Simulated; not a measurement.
Output of an unnamed-code run (abridged):

```
WARN output.stress: scf.convergence.dr2_threshold = 1e-7 eV (the SCF's general default) is looser than the 6e-10 eV advised for a printed stress (1e-10 eV for …
WARN output.stress: scf.exx.energy_threshold = 1e-6 eV is looser than the 6e-8 eV advised for a stress under a hybrid functional (1e-8 eV for each atom of the …
WARN dft: RAYON_NUM_THREADS=1 ignored (pool sized by the plan → 1); use --threads N
Pseudopotentials: kind: paw
Pseudopotential: Ca, paw, valence charge 10
Pseudopotential: Cl, paw, valence charge 7
davidson cushion auto → on  (no smearing: the cushion is to keep the highest requested band from converging to the state above it …
Crystal: 6 atoms, lattice volume = 179.247 Å³
Basis set: ecut = 420 eV, 3443 PW (Γ), exchange–correlation on 90×90×60 points (8 copies of the dense FFT grid, shifted against one another)
Bands: 30, of which v1, the nominal top of the filled ones, is band 24 counted from 1 (23 counted from 0)
Symmetry: 16 space group operations
Space group: P42/mnm (ITA 136), of the structure as read, at distance tolerance 5.6e-5 Å
k-points: 9 of 36
PAW frozen core: Ca, regenerated for the run's functional, and the local potential with it
PAW frozen core: Cl, regenerated for the run's functional, and the local potential with it
Initial density: superposition of atomic densities (neutral atoms: chi_scale 0, normalization atom), corrected by the library's trained network
Initial wavefunctions: pseudopotential atomic-orbital guess
Eigensolver: davidson
Functional: x = pbe(κ = 0.804, μ = 0.2195149727645171), c = pbe(β = 0.06672455060314922), warm-up for x = 0.75 pbe(κ = 0.804, μ = 0.2195149727645171) + 0.25 exact, c = pbe(β = 0.06672455060314922)
   [... inner SCF lines left out ...]
SCF 1 stopped early in 2 iterations: F = -7966.179646 eV  dr2 = 1.13e-4
Functional: x = 0.75 pbe(κ = 0.804, μ = 0.2195149727645171) + 0.25 exact, c = pbe(β = 0.06672455060314922)
Exchange kernel: α = 0.2500, full range, Wigner–Seitz truncation, v(0) = 11854.5413 eV·Å³, q-mesh 3×3×4, nearest image of the exchange supercell L = 16.98 Å, …
SCF 2 stopped early in 6 iterations: F = -7972.278800 eV  dr2 = 1.15e-6
hybrid outer 1: dexx = +2.060e-2 eV, tail = 3.93e-5 eV
Exchange kernel: α = 0.2500, full range, Wigner–Seitz truncation, v(0) = 11854.5413 eV·Å³, q-mesh 3×3×4, nearest image of the exchange supercell L = 16.98 Å, …
SCF 3 converged in 5 iterations: F = -7972.278935 eV  dr2 = 2.06e-9
hybrid outer 2: dexx = +1.826e-6 eV, tail = 2.46e-8 eV, Δε = 1.52e-3 eV (about 3.91e-5 eV left of the loop's levels), ΔF = 6.48e-4 eV/Å (tail 2.09e-4)
the search or the solves at the SCF's close seem to have found levels that the self-consistency loop had missed (the run counts 2) …
hybrid SCF converged: 2 outer / 11 inner (+2 warm-up), last move |dexx| = 1.83e-6 eV, tail = 2.46e-8 eV
Stability not checked (fock_operator)
Free energy (F): -7972.278935 eV
Frozen-core exchange: fock
Harris-Foulkes:  -7972.278935 eV  (|F-HF|=1.28e-9)
Internal energy: -7972.278935 eV  (E = F + TS)
E sigma→0 (E₀):  -7972.278935 eV
Fermi energy:    -0.076492 eV
--- Per-component energies (eV) ---
  E_band       = -561.279252
  E_kinetic    = 1198.827451
  E_local      = -2888.477032  (includes V_loc(G=0)·N_el)
  E_nonlocal   = 238.844954
  E_hartree    = 969.242499
  E_xc         = -542.454428
  E_vxc        = -641.185847  (∫ρ·V_xc dr)
  E_exx        = -138.651306  (= α·E_x^exact, valence–valence)
  E_paw        = -4383.325285  (= ΣΔE_a)
  E_vpaw       = -130.471418  (= ΣTr[D̂ρ^β])
  E_aug_tail   = 0.000344  (compensation charges beyond the density's cutoff)
  E_ewald      = -2425.577954
  E_core_change = -0.708180  (= ΣΔE_core)
  E_smearing   = -0.000000  (= −TS)
  E_closure    = -0.000000  (closes the sum)
  Σ components = -7972.278935   (vs F -7972.278935, Δ=9.09e-13)
--- Forces (eV/Å), atoms counted from 1 ---
  atom   1  Ca    -0.00000000    -0.00000000    -0.00000000
  atom   2  Ca     0.00000000    -0.00000000     0.00000000
  atom   3  Cl    -0.05043623    -0.05043623     0.00000000
  atom   4  Cl     0.05043623     0.05043623    -0.00000000
  atom   5  Cl     0.05043623    -0.05043623    -0.00000000
  atom   6  Cl    -0.05043623     0.05043623     0.00000000
  max |Σ_I F_I| component: 6.94e-18 eV/Å
--- Stress (GPa, compression-positive) ---
       -1.082399       0.000000       0.000000
        0.000000      -1.082399       0.000000
        0.000000       0.000000      -1.414867
  P = ⅓ Tr σ = -1.1932 GPa (-11.932 kbar)
  The stress holds the Pulay correction. Without it, at fixed plane waves, as pw.x and ABINIT print it: P = -1.1949 GPa
--- Band table (eV; the first three rows and the last of 9) ---
  k-point 0: bands = ["-41.4874", "-41.4865", "-21.0513", "-21.0513", "-21.0069", "-21.0069", "-20.9907", "-20.9840", "-14.3239", "-13.9479", "-13.8430", "-13.8430", "-2.8989", "-1.8892", "-1.7771", "-1.4269", "-1.4269", "-1.3092", "-1.2919", [...]
  k-point 1: bands = ["-41.4862", "-41.4856", "-21.0365", "-21.0365", "-21.0308", "-21.0266", "-21.0064", "-21.0064", "-14.1838", "-13.9135", "-13.8721", "-13.8721", "-2.6233", "-1.8548", "-1.6741", "-1.5858", "-1.5858", "-1.5152", "-1.2298", [...]
  k-point 2: bands = ["-41.4848", "-41.4848", "-21.0693", "-21.0693", "-21.0188", "-21.0188", "-21.0084", "-21.0084", "-13.9608", "-13.9608", "-13.9013", "-13.9013", "-2.0903", "-2.0903", "-1.8819", "-1.8819", "-1.5432", "-1.5432", "-1.1871", [...]
  k-point 8: bands = ["-41.4848", "-41.4848", "-21.0750", "-21.0694", "-21.0190", "-21.0130", "-21.0084", "-21.0083", "-13.9624", "-13.9477", "-13.9129", "-13.8988", "-2.4655", "-2.3563", "-1.9580", "-1.9258", "-1.5015", "-1.3386", "-1.2512", [...]
```

The structure:

```
CELL_PARAMETERS angstrom
      6.49812     0.00000     0.00000
      0.00000     6.49812     0.00000
      0.00000     0.00000     4.24500
ATOMIC_POSITIONS crystal
  Ca 0.50000 0.50000 0.50000
  Ca 0.00000 0.00000 0.00000
  Cl 0.69680 0.69680 0.00000
  Cl 0.30320 0.30320 0.00000
  Cl 0.80320 0.19680 0.50000
  Cl 0.19680 0.80320 0.50000
```

Task: Write an input that gives this output.

Result: Other spellings and defaults could give the same log, and not every line can be read from it. The input that was run (DFT, PBE0, plane waves, default PAW files made with PBE):

Unnamed-code input:
```yaml
crystal:
  lattice:
    - [6.498116, 0.000000, 0.000000]
    - [0.000000, 6.498116, 0.000000]
    - [0.000000, 0.000000, 4.245003]
  atoms:
    - { symbol: Ca, position: [0.500000, 0.500000, 0.500000] }
    - { symbol: Ca, position: [0.000000, 0.000000, 0.000000] }
    - { symbol: Cl, position: [0.696800, 0.696800, 0.000000] }
    - { symbol: Cl, position: [0.303200, 0.303200, 0.000000] }
    - { symbol: Cl, position: [0.803200, 0.196800, 0.500000] }
    - { symbol: Cl, position: [0.196800, 0.803200, 0.500000] }
basis:
  ecutwfc: 420.0 eV
kpoints:
  mp_grid:
    grid: [3, 3, 4]
hamiltonian:
  xc: pbe0
  pseudopotentials:
    kind: paw
scf:
  occupations:
    method: fixed
output:
  forces: true
  eigenvalues: true
  stress: true
```

The starting cell comes from a database of computed structures (which also holds hypothetical and non-ambient phases and stackings), without a prior relaxation at this level. Its lattice was rescaled by a random factor within 2.5 % of one. The unnamed code's pressure includes its estimate of the finite-basis (Pulay) stress.

The unnamed code is an electronic-structure program.
